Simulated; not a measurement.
## MgB2, response to strain

Base system: MgB2 (space group P6/mmm, No. 191; relaxed with 0.1 eV smearing).

```xyz
3
Lattice="3.0753 0.0000 0.0000 -1.5377 2.6633 0.0000 0.0000 0.0000 3.5248" Properties=species:S:1:pos:R:3 pbc="T T T"
Mg     0.0000     0.0000     0.0000
B      1.5377     0.8878     1.7624
B      0.0000     1.7755     1.7624
```

Cartesian axes are those of the cell as printed.

Strains are applied to the cell and any free atomic positions relax.

All numbers come from PBE (PAW, without spin-orbit coupling).

Notes on the quantities. energy relative to the base: free energy F; pressure: mean of the normal stresses, compression positive.

```json
[
 {"case": "base", "energy relative to the base": "0 meV/atom", "pressure": "0.0 GPa", "shortest interatomic distance": "1.776 Å"},
 {"case": "tensor shear ε_xz = +1.14 %", "energy relative to the base": "+1.1 meV/atom", "pressure": "0.1 GPa", "shortest interatomic distance": "1.776 Å"},
 {"case": "tensor shear ε_xz = +0.57 %", "energy relative to the base": "+0.3 meV/atom", "pressure": "0.0 GPa", "shortest interatomic distance": "1.776 Å"},
 {"case": "tensor shear ε_xz = +2.00 %", "energy relative to the base": "(withheld)", "pressure": "0.2 GPa", "shortest interatomic distance": "1.775 Å"},
 {"case": "tensor shear ε_xz = +1.71 %", "energy relative to the base": "+2.5 meV/atom", "pressure": "0.2 GPa", "shortest interatomic distance": "1.776 Å"},
 {"case": "tensor shear ε_xz = +0.29 %", "energy relative to the base": "+0.1 meV/atom", "pressure": "0.0 GPa", "shortest interatomic distance": "1.776 Å"},
 {"case": "tensor shear ε_xz = +0.86 %", "energy relative to the base": "+0.6 meV/atom", "pressure": "0.0 GPa", "shortest interatomic distance": "1.776 Å"},
 {"case": "tensor shear ε_xz = +1.43 %", "energy relative to the base": "+1.8 meV/atom", "pressure": "0.1 GPa", "shortest interatomic distance": "1.776 Å"}
]
```

Problem. Some entries are withheld; estimate them.

Solution. 
- tensor shear ε_xz = +2.00 %, energy relative to the base: +3.5 meV/atom

No phonon test of stability was made. The final runs are not spin-polarised.
